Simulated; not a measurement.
MgAl2O4: response to strain

The reference is MgAl$_{2}$O$_{4}$ in the spinel structure (space group Fd-3m, No. 227; a = 8.1687 Å). Axes: x, y, z lie along the cube axes.

Strains are applied to the cell and any free atomic positions relax; under biaxial strain the out-of-plane vector relaxes too.

Level of theory: plane-wave PAW DFT at the PBE level (unnamed code 420 eV), no SOC.

Notes on the quantities. energy relative to the base: free energy F; in-plane stress: mean in-plane stress (compression positive).

| change | volume per atom | band gap | energy relative to the base | in-plane stress | smallest direct gap |
|---|---|---|---|---|---|
| base | 9.73 Å³ | 5.12 eV | 0 meV/atom | – | 5.14 eV |
| biaxial strain −4.94 %, plane normal [001], relaxed out of plane | 9.27 Å³ | 5.45 eV | +40 meV/atom | +14.1 GPa | 5.50 eV |
| biaxial strain −0.52 %, plane normal [110], relaxed out of plane | 9.66 Å³ | 5.16 eV | +0.7 meV/atom | +2.0 GPa | 5.17 eV |
| biaxial strain −4.36 %, plane normal [111], relaxed out of plane | 9.10 Å³ | 5.45 eV | ___ | +20.9 GPa | – |
| isotropic strain −1.45 % | 9.32 Å³ | 5.54 eV | +11 meV/atom | – | ___ |

Q: What belongs in the blanks?

A: 
- biaxial strain −4.36 %, plane normal [111], relaxed out of plane, energy relative to the base: +52 meV/atom
- isotropic strain −1.45 %, smallest direct gap: 5.55 eV

Whether these cells are dynamically stable was not tested.
